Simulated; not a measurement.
## (SiC)2/(AlN)4 wurtzite (0001) superlattice on AlN (SiC held in this type, which need not be the stable form)

A (0001) superlattice of 2 layers of SiC and 4 of AlN (both in the wurtzite type), in-plane lattice that of AlN; the cell holds Si2C2Al4N4 (SiC held in this type, which need not be the stable form).

Method: PBE (plane waves to 420 eV, PAW). Scalar-relativistic, without spin–orbit coupling; PBE gaps are too small against experiment. Its k-point mesh 9×9×2, Fermi–Dirac width 0.01 eV.

| Item | Result |
|---|---|
| period | 15.10 Å |
| in-plane lattice vector | 3.130 Å |
| strain of bulk SiC held on this lattice, in plane and along the normal | +1.24 %, then -0.23 % |
| PBE gap of the superlattice over the mesh and listed points off it | closed, bands overlapping by 0.6 eV |

```yaml
crystal:
  lattice:
    - [3.13020, 0.00000, 0.00000]
    - [-1.56510, 2.71083, 0.00000]
    - [0.00000, 0.00000, 15.10136]
  atoms:
    - { symbol: Si, position: [0.33333, 0.66667, 0.00328] }
    - { symbol: C, position: [0.33333, 0.66667, 0.12270] }
    - { symbol: Si, position: [0.66667, 0.33333, 0.17163] }
    - { symbol: C, position: [0.66667, 0.33333, 0.29001] }
    - { symbol: Al, position: [0.33333, 0.66667, 0.33421] }
    - { symbol: N, position: [0.33333, 0.66667, 0.46527] }
    - { symbol: Al, position: [0.66667, 0.33333, 0.49820] }
    - { symbol: N, position: [0.66667, 0.33333, 0.62901] }
    - { symbol: Al, position: [0.33333, 0.66667, 0.66196] }
    - { symbol: N, position: [0.33333, 0.66667, 0.79284] }
    - { symbol: Al, position: [0.66667, 0.33333, 0.82559] }
    - { symbol: N, position: [0.66667, 0.33333, 0.95825] }
```
